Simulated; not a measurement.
Take BaO in the rock salt structure (space group Fm-3m, No. 225; a = 5.574 Å) as the base.

One thing is altered: a hydrostatic pressure of 50 GPa.

Levels (PAW): PBE (420 eV, no spin-orbit coupling); r2SCAN (500 eV, no spin-orbit coupling); HSE06 (420 eV, spin-orbit coupling left out); PBE+SOC (420 eV, spin-orbit coupling included).

One geometry, relaxed with PBE, under each level:

| level | band gap | lowest conduction level above the VBM at special points | electron mass | hole mass | pressure |
|---|---|---|---|---|---|
| PBE | 0.35 eV | X 0.35 eV; U 2.33 eV; K 2.33 eV; W 3.91 eV | 1.2 mₑ along k, 0.34 mₑ across (at X) | – | 50.00 GPa |
| r2SCAN | 0.67 eV | X 0.67 eV; U 2.69 eV; K 2.69 eV; W 4.31 eV | 1.2 mₑ along k, 0.33 mₑ across (at X) | – | 50.05 GPa |
| HSE06 | ? | ? | – | – | – |
| PBE+SOC | 0.30 eV | X 0.30 eV; U 2.29 eV; K 2.29 eV; W 3.84 eV | 1.2 mₑ along k, 0.33 mₑ across (at X) | 0.29 mₑ along k, 1.9 mₑ across (at X) | 49.92 GPa |

Q: Give the withheld HSE06 results.

A: 
- HSE06, band gap: 1.55 eV
- HSE06, lowest conduction level above the VBM at special points: X 1.55 eV; U 3.63 eV; K 3.63 eV; Γ 5.44 eV

Single points use the geometry relaxed with PBE. Their cutoffs differ, which shifts pressures a little. HSE06 was sampled on its mesh, a few special points and the semilocal edge points, so its gap is an upper bound. Differences between runs with and without spin-orbit coupling are approximate. Load acts through the strain it causes; cell and atoms are relaxed under it. Masses are band curvatures over ±0.01 Å⁻¹ around the edge. Along k means along the line from Γ to the band edge. No phonon test of stability was made. Competing high-pressure phases were not computed.
